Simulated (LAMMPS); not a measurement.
Symmetric tilt boundaries about [001] in Cu (fcc) at 0 K, each the lowest of many starting structures.

Computed with classical force field (static), pair style eam, the elements' _u3.eam files (universal-3 set of Foiles, Baskes and Daw), run in LAMMPS.

```
rotation (°)      energy    Σ  excess volume     plane
------------  ----------  ---  -------------  --------
7.63          0.532 J/m²  113         0.08 Å  (15 1 0)
9.53          0.602 J/m²  145         0.10 Å  (12 1 0)
10.4          0.630 J/m²   61         0.11 Å  (11 1 0)
12.7          0.694 J/m²   41         0.13 Å     (910)
14.3          0.731 J/m²   65         0.14 Å     (810)
16.3          0.771 J/m²   25         0.16 Å     (710)
17.5          0.796 J/m²  173         0.17 Å  (13 2 0)
18.9          0.814 J/m²   37         0.19 Å     (610)
22.6          0.858 J/m²   13         0.22 Å     (510)
24.2          0.883 J/m²  205         0.23 Å  (14 3 0)
25.1          0.891 J/m²   85         0.24 Å     (920)
26            0.899 J/m²   89         0.24 Å  (13 3 0)
28.1          0.887 J/m²   17         0.23 Å     (410)
31.9          0.925 J/m²   53         0.28 Å     (720)
36.9          0.895 J/m²    5         0.31 Å     (310)
40            0.947 J/m²  137         0.30 Å  (11 4 0)
41.1          0.955 J/m²   73         0.29 Å     (830)
42.1          0.962 J/m²   97         0.29 Å  (13 5 0)
43.6          0.962 J/m²   29         0.28 Å     (520)
45.2          0.970 J/m²  169         0.29 Å  (12 5 0)
46.4          0.969 J/m²   29         0.30 Å     (730)
49.6          0.968 J/m²  205         0.30 Å  (13 6 0)
53.1          0.932 J/m²    5         0.31 Å     (210)
58.1          0.896 J/m²   53         0.27 Å     (950)
59.5          0.880 J/m²   65         0.26 Å     (740)
60.5          0.865 J/m²  193         0.26 Å  (12 7 0)
```

Caution (row 9.53): the lowest energy was reached by under three starts, so a lower structure may have been missed.
